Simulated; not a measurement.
Base system: AlAs in the zinc blende structure (space group F-43m, No. 216; a = 5.6747 Å). Axes: x, y, z lie along the cube axes.

All numbers come from PBEsol, no spin-orbit coupling.

Base values:

| Item | Result |
|---|---|
| Band gap | 1.34 eV |
| Electron mass | 0.87 mₑ along k, 0.24 mₑ across (at X) |

Now apply this change: biaxial strain +1.01 %, plane normal [110], relaxed out of plane (Cartesian); in-plane vectors clamped, the third vector and the atoms free.

Question: How does this affect the band gap?

Answer: The band gap shrinks by 0.07 eV to 1.27 eV.

Question: What does the calculation give for the electron mass after the change?

Answer: The electron mass changes from 0.87 mₑ along k, 0.24 mₑ across (at X) to 0.85 mₑ along k, 0.24 mₑ across (at T).

Question: How does this affect the out-of-plane strain?

Answer: The out-of-plane strain comes out as -0.60 %.

A biaxial case was relaxed in a doubled cell and then solved in the primitive one. Effective masses come from finite differences of ±0.01 Å⁻¹. Along k means along the line from Γ to the band edge. No phonon test of stability was made.
